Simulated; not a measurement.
Band offset of CaTe/NaI (110) on NaI by the potential line-up, from a (110) superlattice of 7 layers of CaTe and 7 of NaI (both in the rock salt type), in-plane lattice that of NaI; the cell holds Ca7Te7Na7I7. Offsets are the edge of NaI less that of CaTe.

Calculation: PBE (plane waves to 420 eV, PAW). Spin–orbit coupling is left out; with elements this heavy it can move edges by tenths of an eV. Its k-point mesh 5×4×1, Fermi–Dirac width 0.01 eV.

```tsv
quantity (eV)	CaTe	NaI
valence edge over the bulk's mean potential (PBE)	1.344	-1.343
conduction edge over the same (PBE)	2.868	2.232
```

In the superlattice the mean electrostatic potential energy in NaI lies +0.973 eV against that in CaTe (PBE).

Question: Work out the offsets and the type of alignment.

Answer: Valence: -1.343 − (1.344) + (+0.973) = -1.714 eV. Conduction: 2.232 − (2.868) + (+0.973) = +0.337 eV. The junction is type I (straddling).
